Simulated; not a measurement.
We look at the energy of configuration A over configuration B. The value is E(A) − E(B).

Cell A: a slab of Si (diamond, Fd-3m) cut along (100), 68 atoms, rectangular cell of 7.74 × 15.47 Å (119.7 Å²), symmetry P1 within 0.02 Å, 11.4 Å thick under 15 Å of vacuum, in-plane vectors held at the crystal's; planes from bottom to top: H8 | Si8H8 | Si8 × 5 | AlCl | Cl2, its two faces unlike (dipole correction applied); added, foreign or displaced atoms, above the top plane and below the bottom plane and within the planes: AlSi2Cl3 bound through Si to 2 Si at 2.36 Å; two times Si2 bound through Si to 2 Si at 2.35 Å; Si2 bound through Si to 2 Si at 2.33 Å; 12 times H bound to 1 Si at 1.50 Å; four times H bound to 1 Si at 1.51 Å; spin state with PBE: run without spin, k-point mesh 3×2×1.
```xyz
68
Lattice="7.7357 0.0000 0.0000 0.0000 15.4715 0.0000 0.0000 0.0000 26.6400" Properties=species:S:1:pos:R:3 pbc="T T T"
Si    -0.0202    -0.1524     8.9101
Si     0.0009     3.7830     8.9393
Si     0.0103     7.5596     8.8994
Si    -0.0084    11.5324     8.8950
Si     3.8838    -0.1524     8.9107
Si     3.8625     3.7821     8.9407
Si     3.8534     7.5596     8.8998
Si     3.8713    11.5322     8.8956
Si     1.9317     0.1882    10.1660
Si     1.9313     4.1737    10.2131
Si     1.9317     7.9172    10.2007
Si     1.9313    11.9044    10.1608
Si     5.7999     0.1952    10.2239
Si     5.7999     4.1558    10.2099
Si     5.7999     7.8975    10.1675
Si     5.7996    11.8878    10.1844
Si     1.9315     2.1606    11.4271
Si     1.9317     6.0501    11.6952
Si     1.9319     9.9217    11.4188
Si     1.9313    13.7786    11.6280
Si     5.8005     2.1780    11.4825
Si     5.7997     6.0371    11.6603
Si     5.8004     9.8807    11.4150
Si     5.7997    13.7591    11.6628
Si     0.0172     2.1486    12.7780
Si    -0.0169     5.9983    13.0817
Si    -0.0020     9.8580    12.7471
Si     0.0101    13.7130    13.0467
Si     3.8470     2.1509    12.7759
Si     3.8806     5.9984    13.0815
Si     3.8664     9.8585    12.7459
Si     3.8531    13.7133    13.0456
Si     0.0491     0.2898    14.2730
Si    -0.0694     3.9421    14.3104
Si    -0.1243     8.0534    14.3040
Si     0.1207    11.6733    14.2886
Si     3.8106     0.2918    14.2688
Si     3.9342     3.9427    14.3109
Si     3.9880     8.0540    14.3028
Si     3.7425    11.6734    14.2877
Si     1.9304     0.9618    15.5252
Si     1.9324     3.3784    15.4493
Si     1.9318     8.9460    15.0082
Si     1.9319    11.1617    15.7608
Si     5.7974     1.2611    15.0172
Si     5.8004     3.4618    15.7145
Si     5.7993     8.5969    15.7672
Si     5.7994    10.7973    14.9962
H     -0.0516     0.4700     7.5494
H     -0.0393    13.8405     8.6542
H     -0.0061     4.2492     7.5163
H      0.0113     2.2794     8.8487
H      0.0257     8.1939     7.5440
H      0.0267     6.0846     8.6288
H     -0.0265    12.0331     7.4838
H     -0.0039    10.0322     8.7727
H      3.9150     0.4695     7.5498
H      3.9030    13.8405     8.6553
H      3.8694     4.2474     7.5174
H      3.8519     2.2783     8.8507
H      3.8381     8.1940     7.5445
H      3.8372     6.0846     8.6292
H      3.8898    12.0324     7.4845
H      3.8662    10.0321     8.7737
Al     1.9648     0.3867    17.8890
Cl     3.8002    15.6455    18.8884
Cl     0.1838    -0.0132    18.9280
Cl     1.9309     4.0101    17.4639
```

Cell B: a slab of Si (diamond, Fd-3m) cut along (100), 68 atoms, rectangular cell of 7.74 × 15.47 Å (119.7 Å²), symmetry P1 within 0.02 Å, 12.0 Å thick under 15 Å of vacuum, in-plane vectors held at the crystal's; planes from bottom to top: H8 | Si8H8 | Si8 × 5 | AlCl2 | Cl, its two faces unlike (dipole correction applied); added, foreign or displaced atoms, above the top plane and below the bottom plane and within the planes: AlSi4Cl3 bound through Si to 2 Si at 2.30–2.34 Å; two times Si2 bound through Si to 2 Si at 2.35 Å; three times H bound to 1 Si at 1.51 Å; 13 times H bound to 1 Si at 1.50 Å; spin state with PBE: run without spin, k-point mesh 3×2×1.
```
AlCl3H16Si48
1.0
    7.73573     0.00000     0.00000
    0.00000    15.47147     0.00000
    0.00000     0.00000    26.72794
Si H Al Cl
48 16 1 3
Cartesian
  0.06414   0.07805   9.03530
  0.01561   3.95308   8.97708
  0.08360   7.75267   8.91029
  0.09993  11.75726   8.92688
  3.95172   0.02010   8.92140
  3.90760   3.98922   8.91677
  3.94569   7.77917   8.89676
  3.97300  11.72866   8.90562
  2.03979  -0.31582  10.23739
  1.98738   3.67341  10.22688
  2.02326   7.42471  10.19244
  2.04352  11.41680  10.20412
  5.84056  -0.36816  10.25389
  5.80230   3.60263  10.24282
  5.87362   7.38671  10.17168
  5.89829  11.35281  10.19107
  1.97155   1.68534  11.46709
  2.02248   5.56699  11.68287
  2.02191   9.42366  11.43354
  2.04858  13.28331  11.69733
  5.73545   1.61524  11.51113
  5.85687   5.52151  11.65634
  5.88792   9.36659  11.43641
  5.88895  13.20517  11.69262
  0.00071   1.67428  12.71261
  0.06352   5.60059  13.03505
  0.08707   9.43764  12.76325
  0.10427  13.27878  13.07131
  3.82338   1.73561  12.93563
  3.95787   5.60089  13.10207
  3.95345   9.44989  12.76748
  3.97706  13.28802  13.12112
  0.06990  -0.11856  14.24462
  0.10307   3.50953  14.15392
 -0.02858   7.62702  14.30614
  0.20356  11.23983  14.31884
  4.23135  -0.17144  14.43385
  3.95055   3.59626  14.41812
  4.07614   7.64780  14.32072
  3.83067  11.23813  14.34229
  2.15353   0.65696  14.98867
  1.96141   2.96906  15.53883
  2.01800   8.50526  15.04812
  2.00721  10.72311  15.80342
  6.06360   0.38301  15.86786
  5.97430   2.77615  15.40070
  5.90005   8.13645  15.78130
  5.88773  10.34342  15.02746
  0.05312   1.58486   9.00322
  0.04239  15.13961   7.59473
 -0.05427   5.43250   8.72763
  0.03503   3.33956   7.61178
  0.07724   9.25002   8.75111
  0.10745   7.21775   7.51161
  0.06152  13.23513   8.66637
  0.12432  11.13149   7.56749
  3.98711   1.52088   8.80767
  3.93159  14.99997   7.50781
  3.94238   5.46234   8.64295
  3.89499   3.34333   7.56744
  3.95622   9.27788   8.76738
  3.92922   7.27195   7.48798
  4.00544  13.20548   8.65137
  3.95314  11.11099   7.54277
  1.08340   3.80787  17.69373
  1.34621   2.68580  19.45933
  1.42635   5.91501  17.79001
  6.40122   3.74025  17.39036
```

Plane-wave PAW calculations with the program, its default PAW set, cutoff 420 eV, 500 eV for r2SCAN. The structures are at rest with PBE, within the held lattices; other levels are single points on them. HSE06 runs on coarser k-point meshes, mended by the PBE difference between the two meshes. Neutral cells; Fermi-Dirac smearing of at most 0.05 eV in the solids, energies taken to zero width. The lattices are those relaxed with PBE, so at other levels the solids can be strained, which adds to the spread. Larger cells are relaxed from a start prepared with the learned potential CHGNet, on a coarser mesh till forces fall under 0.03 eV/Å, which some starts already meet. A dispersion term (D3(BJ), or D4 for r2SCAN) was computed beside these levels and is taken off wherever the name lacks it. Nuclei at rest; no vibrational terms. No structure search was made; lower ones may exist. Values are for these cell sizes.

Levels: PBE, LDA, PBEsol, r2SCAN, r2SCAN+D4, HSE06.

Say for each level which of the two is the more stable.

B: PBE (0.09), LDA (0.24), PBEsol (0.19), r2SCAN (0.09), r2SCAN+D4 (0.11); too close to call: HSE06 (0.03) (values in eV; within 0.05 eV of zero counts as too close to call). The levels shown span 0.21 eV, from HSE06 (0.03) to LDA (0.24).
